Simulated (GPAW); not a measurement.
```
CELL_PARAMETERS angstrom
      1.36868     0.79021     4.61156
     -1.36868     0.79021     4.61156
      0.00000    -1.58042     4.61156
ATOMIC_POSITIONS crystal
  Li 0.00000 0.00000 0.00000
  Al 0.50000 0.50000 0.50000
  O  0.23860 0.23860 0.23860
  O  0.76140 0.76140 0.76140
```

Computed with PBEsol, GPAW PAW datasets PBEsol (made by gpaw-setup) (plane waves; GPAW 25.7.0).

The set-up and first iterations of a GPAW log for LiAlO2 (R-3m, 4 atoms in the cell):

```
Input parameters:
  convergence: {bands: -2}
  kpts: [9 9 9]
  maxiter: 100
  mode: {ecut: 900.0000000000001,
         name: pw}
  nbands: -4
  occupations: {name: fixed-uniform}
  symmetry: {symmorphic: False,
             tolerance: 0.0005}
  xc: PBEsol

species:
  Li:
    name: Lithium
    Z: 3.0
    valence: 1
    core: 2
    charge: 0.0
    file: Li.PBEsol.gz

    # Using partial waves for Li as LCAO basis

  Al:
    name: Aluminium
    Z: 13.0
    valence: 3
    core: 10
    charge: 0.0
    file: Al.PBEsol.gz

    # Using partial waves for Al as LCAO basis

  O:
    name: Oxygen
    Z: 8.0
    valence: 6
    core: 2
    charge: 0.0
    file: O.PBEsol.gz

    # Using partial waves for O as LCAO basis

Reference energy: -10859.097473  # eV

Spin-paired calculation

Convergence criteria:
 Maximum [total energy] change in last 3 cyles: 0.0005 eV / valence electron
   [... lines left out ...]

Eigensolver

Densities:
  Coarse grid: 35*35*35 grid
  Fine grid: 70*70*70 grid
  Total Charge: 0.000000

Density mixing:
  Method: separate
  Backend: pulay
  Linear mixing parameter: 0.05
  old densities: 5
  Damping of long wavelength oscillations: 50

Hamiltonian:
  XC and Coulomb potentials evaluated on a 70*70*70 grid
  External potential:
    NoExternalPotential

XC parameters: PBEsol with 2 nearest neighbor stencil

Number of atoms: 4
Number of atomic orbitals: 16
Number of bands in calculation: 12
Number of valence electrons: 16
Bands to converge: 10

Density initialized from atomic densities
  12 bands from LCAO basis set

Atomic positions and initial magnetic moments

Positions:
   0 Li     0.000000    0.000000    0.000000    ( 0.0000,  0.0000,  0.0000)
   1 Al     0.000000   -0.000000    6.917336    ( 0.0000,  0.0000,  0.0000)
   2 O      0.000000   -0.000000    3.300994    ( 0.0000,  0.0000,  0.0000)
   3 O     -0.000000   -0.000001   10.533677    ( 0.0000,  0.0000,  0.0000)

Unit cell:
           periodic     x           y           z      points  spacing
  1. axis:    yes    1.368683    0.790209    4.611557    35     0.0668
  2. axis:    yes   -1.368683    0.790209    4.611557    35     0.0668
  3. axis:    yes    0.000000   -1.580419    4.611557    35     0.0668

  Lengths:   4.874852   4.874852   4.874852
  Angles:   32.611612  32.611612  32.611618

Effective grid spacing dv^(1/3) = 0.0887
     iter     time        total  log10-change:
                         energy   eigst   dens
iter:   1 --:--:--   -29.568313   +0.63
iter:   2 --:--:--   -29.107590   -0.25  -0.80
iter:   3 --:--:--   -27.821828   -0.11  -0.86
iter:   4 --:--:--   -28.148023   -0.49  -1.16
iter:   5 --:--:--   -27.825459   -0.78  -1.26
iter:   6 --:--:--   -27.828839   -1.89  -2.11
iter:   7 --:--:--   -27.833468   -1.73  -2.62
iter:   8 --:--:--   -27.829513c  -2.16  -2.15
iter:   9 --:--:--   -27.828506c  -2.85  -2.58
iter:  10 --:--:--   -27.829902c  -3.07  -3.01
iter:  11 --:--:--   -27.828368c  -3.17  -2.50
iter:  12 --:--:--   -27.828360c  -4.05  -3.50
iter:  13 --:--:--   -27.828365c  -4.00  -3.96
iter:  14 --:--:--   -27.828362c  -4.36  -3.73
iter:  15 --:--:--   -27.828364c  -4.92  -3.96
iter:  16 --:--:--   -27.828360c  -4.80  -3.79
iter:  17 --:--:--   -27.828361c  -5.33  -4.33c
iter:  18 --:--:--   -27.828361c  -5.27  -4.40c
```

### Question
How does the run end?

### Answer
The run converged in 49 iterations. Its thresholds were met; that alone does not show that basis and mesh suffice. It ends on: free energy E − TS (from the program's reference atoms) -27.8284 eV; top of the valence band (on the code's own zero) 5.48 eV; gap on the k-point mesh 7.28 eV; largest force (vector length) 0.968 eV/Å. The log goes on:

```
iter:  19 --:--:--   -27.828360c  -5.55  -4.47c
iter:  20 --:--:--   -27.828360c  -5.31  -4.79c
iter:  21 --:--:--   -27.828360c  -5.77  -4.83c
   [... 23 lines left out ...]
iter:  45 --:--:--   -27.828360c  -6.92  -8.30c
iter:  46 --:--:--   -27.828360c  -7.26  -8.72c
iter:  47 --:--:--   -27.828360c  -7.35  -9.16c
iter:  48 --:--:--   -27.828360c  -7.36  -9.22c
iter:  49 --:--:--   -27.828360c  -7.41c -9.18c
Converged after 49 iterations.

Dipole moment: (-0.000000, 0.000002, 0.000002) |e|*Ang

Energy contributions relative to reference atoms: (reference = -10859.097473)

Kinetic:        +42.031296
Potential:      -36.866361
External:        +0.000000
XC:             -33.449561
Entropy (-ST):   +0.000000
Local:           +0.456266
SIC:             +0.000000
--------------------------
Free energy:    -27.828360
Extrapolated:   -27.828360

Showing only first 2 kpts
 Kpt  Band  Eigenvalues  Occupancy
  0     6      5.36728    2.00000
  0     7      5.36730    2.00000
  0     8     12.76244    0.00000
  0     9     14.18048    0.00000

  1     6      4.91363    2.00000
  1     7      5.47934    2.00000
  1     8     14.15088    0.00000
  1     9     15.89486    0.00000

Fermi level: 9.12089

Gap: 7.283 eV
Transition (v -> c):
  (s=0, k=1, n=7, [0.11, 0.00, -0.11]) -> (s=0, k=0, n=8, [0.00, 0.00, 0.00])
Direct/indirect transitions are different
Direct gap: 7.395 eV
Transition at: (s=0, k=0, n=7, [0.00, 0.00, 0.00])
Energy (eV): -27.82836

Forces in eV/Ang:
  0 Li    0.00000    0.00000    0.00000
  1 Al   -0.00000    0.00000    0.00000
  2 O     0.00000   -0.00000    0.96788
  3 O     0.00000    0.00000   -0.96788

Stress tensor:
    -0.122001     0.000000    -0.000000
     0.000000    -0.122001    -0.000000
    -0.000000    -0.000000    -0.106212
Stress (GPa, Voigt): [-19.5467 -19.5467 -17.017   -0.      -0.       0.    ]
```

For comparison: a first run was changed to give this one (lattice scaled by 0.98), and from it to this one the free energy rises by 32.9 meV/atom, the largest force goes from 0.314 to 0.968 eV/Å and the gap on the mesh goes from 6.519 to 7.283 eV.

The starting cell comes from a database of computed structures (which also holds hypothetical and non-ambient phases and stackings), without a prior relaxation at this level. For this run, on top of that: lattice scaled by 0.98.

The run was DFT PBEsol, plane waves, GPAW PAW datasets PBEsol (made by gpaw-setup). Main settings of its input:

mode: pw
ecut: 900 eV
xc: PBEsol
kpts: 9 9 9
mesh shift (steps): 0 0 0
occupations.name: fixed-uniform
nbands: -4
convergence.bands: -2
symmetry.symmorphic: false
symmetry.tolerance: 0.0005
maxiter: 100
